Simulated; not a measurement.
Band offsets of AlN less MgO at a (001) junction, both in the rock salt type (AlN held in this type, which need not be the stable form) on the lattice of AlN, plain interfaces, from a 6/6 superlattice relaxed at PBE. Every level ran on that geometry; hybrids on coarser meshes.

Values marked by level come from PBE (plane waves to 420 eV, PAW); r2SCAN (plane waves to 500 eV, PAW); HSE06 (plane waves to 420 eV, PAW). Geometries and values that name no level are of the first. No spin–orbit coupling; PBE gaps are too small against experiment. Its k-point mesh 8×8×1, Fermi–Dirac width 0.01 eV. HSE06 ran on meshes of its own (7×7×5, 6×6×1); its edges and gaps are taken over the mesh and over extra points off it, mostly where PBE has its edges.

```tsv
level	valence offset (eV)	conduction offset (eV)	alignment
PBE	+2.14	+1.70	type II
r2SCAN	+2.32	+1.83	type II
HSE06	…	…	–
```

**Question.** Some entries are withheld; supply them.

**Answer.** 
- HSE06, valence offset (eV): +2.51
- HSE06, conduction offset (eV): +1.71

Against the last row, PBE's valence offset differs by -0.37 eV and its conduction offset by -0.01 eV (PBE less that row).
